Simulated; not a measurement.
## A computed series for AlN: response to strain

Consider AlN in the zinc blende structure (space group F-43m, No. 216; a = 4.370 Å).

Strains are applied to the cell and any free atomic positions relax.

Level of theory: r2SCAN/PAW, scalar-relativistic without spin-orbit coupling.

Candidates:
(a) isotropic strain −0.50 %
(b) isotropic strain −2.00 %
(c) isotropic strain −1.50 %

Notes on the quantities. energy relative to the base: free energy F.

Question: Order them by energy relative to the base, highest first.

Answer: (b) isotropic strain −2.00 % (+26 meV/atom), (c) isotropic strain −1.50 % (+14 meV/atom), (a) isotropic strain −0.50 % (+1.6 meV/atom)

No phonon test of stability was made. This is not the structure that AlN has at room temperature and ambient pressure.
